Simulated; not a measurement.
AlSb (F-43m), PBEsol with spin-orbit coupling, rigid bands: band gap 0.93 eV, N_c = 4.38e19 cm⁻³ and N_v = 1.26e19 cm⁻³ at 300 K, conductivity masses of 0.365 mₑ (electrons) and 0.394 mₑ (holes). Take k_BT = 0.02585 eV.

Question: What built-in voltage has an abrupt junction with N_A = 1e16 and N_D = 1e17 cm⁻³, all dopants ionised?

Answer: V_bi = E_g/e − (k_BT/e) ln(N_c N_v/(N_A N_D)) = 0.93 − 0.02585 × 13.22 = 0.59 V. It follows the computed gap one for one.

Question: What thermal injection velocity √(2k_BT/πm) limits a ballistic channel?

Answer: 8.91e6 cm/s for electrons and 8.57e6 cm/s for holes, a ratio of √(m_h/m_e) = 1.04, for dilute carriers.

Question: Find the intrinsic carrier density and the intrinsic Fermi level.

Answer: n_i = √(N_c N_v) exp(−E_g/2k_BT) = 2.35e19 × exp(−17.99) = 3.6e11 cm⁻³. The level lies (k_BT/2) ln(N_v/N_c) = -16 meV from mid-gap (positive towards the conduction band). Each 0.1 eV added to the gap lowers n_i by a factor of 6.9.

Rigid, parabolic bands with the computed gap; masses take one relaxation time for all states.
